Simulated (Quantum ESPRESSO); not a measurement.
Output of a Quantum ESPRESSO run (abridged):

```
     file Y.pbe-spn-kjpaw_psl.1.0.0.UPF: wavefunction(s)  4S 4P renormalized
     file Ni.pbe-n-kjpaw_psl.1.0.0.UPF: wavefunction(s)  4S 3D renormalized

     Message from routine setup:
     using ibrav=0 with symmetry is DISCOURAGED, use correct ibrav instead
     G-vector sticks info
     --------------------
     sticks:   dense  smooth     PW     G-vecs:    dense   smooth      PW
     Sum        2899    1661    473               157551    68081   10385

     bravais-lattice index     =            0
     lattice parameter (alat)  =      13.0802  a.u.
     unit-cell volume          =    1424.8125 (a.u.)^3
     number of atoms/cell      =           12
     number of atomic types    =            3
     number of electrons       =       100.00
     number of Kohn-Sham states=           60
     kinetic-energy cutoff     =      50.0000  Ry
     charge density cutoff     =     350.0000  Ry
     scf convergence threshold =      1.0E-10
     mixing beta               =       0.3000
     number of iterations used =            8  plain     mixing
     Exchange-correlation= PBESOL
                           (   1   4  10   8   0   0   0)

     crystal axes: (cart. coord. in units of alat)
               a(1) = (   1.000000   0.000000   0.000000 )
               a(2) = (   0.000000   0.607606   0.000000 )
               a(3) = (   0.000000   0.000000   1.047827 )

     reciprocal axes: (cart. coord. in units 2 pi/alat)
               b(1) = (  1.000000  0.000000  0.000000 )
               b(2) = (  0.000000  1.645805  0.000000 )
               b(3) = (  0.000000  0.000000  0.954356 )

     ./Y.pbe-spn-kjpaw_psl.1.0.0.UPF
     Pseudo is Projector augmented-wave + core cor, Zval = 11.0
     Shape of augmentation charge: PSQ
     Using radial grid of 1223 points,  6 beta functions with:
     Q(r) pseudized with 0 coefficients

     ./Ni.pbe-n-kjpaw_psl.1.0.0.UPF
     Pseudo is Projector augmented-wave + core cor, Zval = 10.0
     Shape of augmentation charge: PSQ
     Using radial grid of 1195 points,  6 beta functions with:
     Q(r) pseudized with 0 coefficients

     ./Ge.pbe-n-kjpaw_psl.1.0.0.UPF
     Pseudo is Projector augmented-wave + core cor, Zval =  4.0
     Shape of augmentation charge: PSQ
     Using radial grid of 1207 points,  4 beta functions with:
     Q(r) pseudized with 0 coefficients

     atomic species   valence    mass     pseudopotential
     Y                11.00    88.90580     Y ( 1.00)
     Ni               10.00    58.69340     Ni( 1.00)
     Ge                4.00    72.63000     Ge( 1.00)

      8 Sym. Ops., with inversion, found ( 6 have fractional translation)

   Cartesian axes

     site n.     atom                  positions (alat units)
         1        Y      tau(   1) = (   0.5076200   0.1519014   0.2171413  )
         2        Y      tau(   2) = (   0.4923800   0.4557042   0.8306862  )
         3        Y      tau(   3) = (   0.9923800   0.4557042   0.7410550  )
         4        Y      tau(   4) = (   0.0076200   0.1519014   0.3067724  )
         5        Ni     tau(   5) = (   0.3086500   0.1519014   0.6084734  )
         6        Ni     tau(   6) = (   0.6913500   0.4557042   0.4393540  )
         7        Ni     tau(   7) = (   0.1913500   0.4557042   0.0845597  )
         8        Ni     tau(   8) = (   0.8086500   0.1519014   0.9632678  )
         9        Ge     tau(   9) = (   0.6976100   0.1519014   0.6167722  )
        10        Ge     tau(  10) = (   0.3023900   0.4557042   0.4310552  )
        11        Ge     tau(  11) = (   0.8023900   0.4557042   0.0928585  )
        12        Ge     tau(  12) = (   0.1976100   0.1519014   0.9549690  )

     number of k points=    36  Methfessel-Paxton smearing, width (Ry)=  0.0147
                       cart. coord. in units 2pi/alat
        k(    1) = (   0.0000000   0.0000000   0.0000000), wk =   0.0178571
        k(    2) = (   0.0000000   0.0000000   0.2385889), wk =   0.0357143
        k(    3) = (   0.0000000   0.0000000  -0.4771778), wk =   0.0178571
   [... 33 lines left out ...]

     Dense  grid:   157551 G-vectors     FFT dimensions: (  80,  48,  90)

     Smooth grid:    68081 G-vectors     FFT dimensions: (  60,  36,  64)

     Initial potential from superposition of free atoms

     starting charge      99.9801, renormalised to     100.0000

     Self-consistent Calculation

     iteration #  1     ecut=    50.00 Ry     beta= 0.30
     Davidson diagonalization with overlap
     ethr =  1.00E-02,  avg # of iterations =  2.0

     total energy              =   -2491.31379081 Ry
     estimated scf accuracy    <       2.70032313 Ry

     iteration #  2     ecut=    50.00 Ry     beta= 0.30
     Davidson diagonalization with overlap
     ethr =  2.70E-03,  avg # of iterations =  4.2

     total energy              =   -2490.78364435 Ry
     estimated scf accuracy    <      18.52619151 Ry

     iteration #  3     ecut=    50.00 Ry     beta= 0.30
     Davidson diagonalization with overlap
     ethr =  2.70E-03,  avg # of iterations =  2.5

     total energy              =   -2492.26889677 Ry
     estimated scf accuracy    <       0.09514103 Ry

   [... 11 blocks of this kind left out ...]

     iteration # 15     ecut=    50.00 Ry     beta= 0.30
     Davidson diagonalization with overlap
     ethr =  1.22E-11,  avg # of iterations =  1.4

     total energy              =   -2492.31517906 Ry
     estimated scf accuracy    <          2.9E-09 Ry

     iteration # 16     ecut=    50.00 Ry     beta= 0.30
     Davidson diagonalization with overlap
     ethr =  2.85E-12,  avg # of iterations =  2.1

     End of self-consistent calculation

          k = 0.0000 0.0000 0.0000 (  8507 PWs)   bands (ev):

   -30.5625 -30.5438 -30.5314 -30.5135 -10.9142 -10.8543 -10.7986 -10.7349
   -10.6470 -10.5935 -10.5827 -10.5747 -10.5500 -10.5240 -10.4939 -10.4613
     1.1860   2.8174   2.9928   3.1959   6.4710   7.0577   7.9830   8.0761
     8.0996   8.1819   8.7494   8.7923   8.8109   8.9465   8.9625   9.0900
     9.4048   9.4868   9.5554   9.6036   9.7020   9.7481   9.8373   9.8588
     9.9475   9.9647  10.0577  10.5192  10.5328  10.7249  10.8433  10.9105
    11.4103  12.0374  12.1774  12.9891  13.1247  13.3292  13.3655  13.5691
    13.8160  13.8456  13.9883  14.0742

          k = 0.0000 0.0000 0.2386 (  8487 PWs)   bands (ev):

   -30.5606 -30.5483 -30.5270 -30.5154 -10.9058 -10.8635 -10.7798 -10.7297
   -10.6411 -10.6067 -10.5934 -10.5652 -10.5619 -10.5295 -10.4887 -10.4657
     1.3596   2.4189   3.1325   3.1947   6.5747   7.5425   7.7289   7.9386
     8.1339   8.1746   8.6748   8.6922   8.8594   8.8808   9.0011   9.1071
     9.4488   9.5346   9.5547   9.6058   9.6548   9.7809   9.8159   9.9023
     9.9739  10.0205  10.2179  10.3400  10.5943  10.7361  10.9222  10.9991
    11.3006  12.0417  12.1159  12.1364  12.2567  12.5958  13.5986  13.6240
    13.8964  14.1707  14.2058  14.3645

   [... 34 blocks of this kind left out ...]

     the Fermi energy is    11.4279 ev

!    total energy              =   -2492.31517906 Ry
     estimated scf accuracy    <          2.1E-11 Ry
     smearing contrib. (-TS)   =      -0.00074441 Ry
     internal energy E=F+TS    =   -2492.31443466 Ry

     The total energy is F=E-TS. E is the sum of the following terms:
     one-electron contribution =    -144.98125667 Ry
     hartree contribution      =     159.98117807 Ry
     xc contribution           =    -263.13963774 Ry
     ewald contribution        =    -524.56839452 Ry
     one-center paw contrib.   =   -1719.60632380 Ry

     convergence has been achieved in  16 iterations

     Forces acting on atoms (cartesian axes, Ry/au):

     atom    1 type  1   force =     0.00068434   -0.00000000   -0.00102891
     atom    2 type  1   force =    -0.00068434   -0.00000000    0.00102891
     atom    3 type  1   force =    -0.00068434    0.00000000   -0.00102891
     atom    4 type  1   force =     0.00068434    0.00000000    0.00102891
     atom    5 type  2   force =    -0.00031037    0.00000000    0.00181622
     atom    6 type  2   force =     0.00031037    0.00000000   -0.00181622
     atom    7 type  2   force =     0.00031037    0.00000000    0.00181622
     atom    8 type  2   force =    -0.00031037   -0.00000000   -0.00181622
     atom    9 type  3   force =    -0.00125357    0.00000000    0.00103081
     atom   10 type  3   force =     0.00125357   -0.00000000   -0.00103081
     atom   11 type  3   force =     0.00125357    0.00000000    0.00103081
     atom   12 type  3   force =    -0.00125357    0.00000000   -0.00103081

     Total force =     0.005498     Total SCF correction =     0.000009

          total   stress  (Ry/bohr**3)                   (kbar)     P=      -24.53
  -0.00019845   0.00000000   0.00000000          -29.19        0.00        0.00
   0.00000000  -0.00013151   0.00000000            0.00      -19.35        0.00
   0.00000000   0.00000000  -0.00017031            0.00        0.00      -25.05

   JOB DONE.
```

### Question
What input produced this log?

### Answer
Other spellings and defaults could give the same log, and not every line can be read from it. The input that was run (DFT, PBEsol, plane waves, PSlibrary PAW (PBE) pseudopotentials):

```fortran
&CONTROL
   calculation = 'scf',
   prefix = 'pwscf',
   outdir = './tmp/',
   pseudo_dir = './',
   tprnfor = .true.,
   tstress = .true.,
/
&SYSTEM
   ibrav = 0,
   nat = 12,
   ntyp = 3,
   ecutwfc = 50,
   ecutrho = 350,
   occupations = 'smearing',
   smearing = 'mp',
   degauss = 0.0147,
   input_dft = 'pbesol',
/
&ELECTRONS
   conv_thr = 1.0d-10,
   mixing_beta = 0.3,
/
ATOMIC_SPECIES
Y     88.9058  Y.pbe-spn-kjpaw_psl.1.0.0.UPF
Ni    58.6934  Ni.pbe-n-kjpaw_psl.1.0.0.UPF
Ge    72.6300  Ge.pbe-n-kjpaw_psl.1.0.0.UPF
ATOMIC_POSITIONS {angstrom}
Y     3.51362381    1.05142500    1.50299982
Y     3.40813619    3.15427500    5.74981018
Y     6.86901619    3.15427500    5.12940482
Y     0.05274381    1.05142500    2.12340518
Ni    2.13640122    1.05142500    4.21170677
Ni    4.78535878    3.15427500    3.04110323
Ni    1.32447878    3.15427500    0.58530177
Ni    5.59728122    1.05142500    6.66750823
Ge    4.82868899    1.05142500    4.26914902
Ge    2.09307101    3.15427500    2.98366098
Ge    5.55395101    3.15427500    0.64274402
Ge    1.36780899    1.05142500    6.61006598
K_POINTS {automatic}
4 7 4  0 0 0
CELL_PARAMETERS {angstrom}
   6.92176000     0.00000000     0.00000000
   0.00000000     4.20570000     0.00000000
   0.00000000     0.00000000     7.25281000
```

The starting cell comes from a database of computed structures (which also holds hypothetical and non-ambient phases and stackings), without a prior relaxation at this level. Spin polarisation is off.
